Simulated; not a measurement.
System: antifluorite Be₂C. Method: PBEsol (plane waves, PAW).

Settings: plane-wave cutoff 520 eV, 14×14×14 k mesh, perturbation theory, scalar-relativistic PAW data made under PBE.

The cell has the measured lattice: a = b = c = 4.340 Å, α = β = γ = 90.00°.

Q: Give the computed electronic dielectric constant ε∞ and static dielectric constant.

A: 
electronic dielectric constant ε∞: 7.03
static dielectric constant: 15.0

Note: the cell isn't this level's own, so it is under some stress, which shifts stiffness and frequencies.

Cost on a shared machine: around 60 core-seconds (rough).
